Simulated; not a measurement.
Input:

```
CELL_PARAMETERS angstrom
      4.48240     0.00000     0.00000
      0.00000     4.48240     0.00000
      2.24120    -2.24120     2.84502
ATOMIC_POSITIONS crystal
  Se 0.25000 0.25000 0.50000
  Cd 0.00000 0.00000 0.00000
```

No spin polarisation.

Method: PBEsol/PAW, no spin-orbit coupling. Γ-centred 9×9×9 mesh, Fermi–Dirac width 0.05 eV.

Problem. Predict the band gap, valence-band top at Γ and pressure.

Solution. The band gap is 0.25 eV. The valence-band top at Γ (three highest levels, from the VBM) is 0.00, -0.28, -0.28 eV and the pressure (mean of the normal stresses, compression positive) is -1.08 GPa.

The cells carry an imposed strain or load. No phonon test of stability was made. The cell was made from CdSe in the zinc blende structure (space group F-43m, No. 216) by this change: biaxial strain +4.23 %, plane normal [001], relaxed out of plane. The zero or small gap of CdSe under biaxial strain +4.23 %, plane normal [001], relaxed out of plane can change with the level of theory.
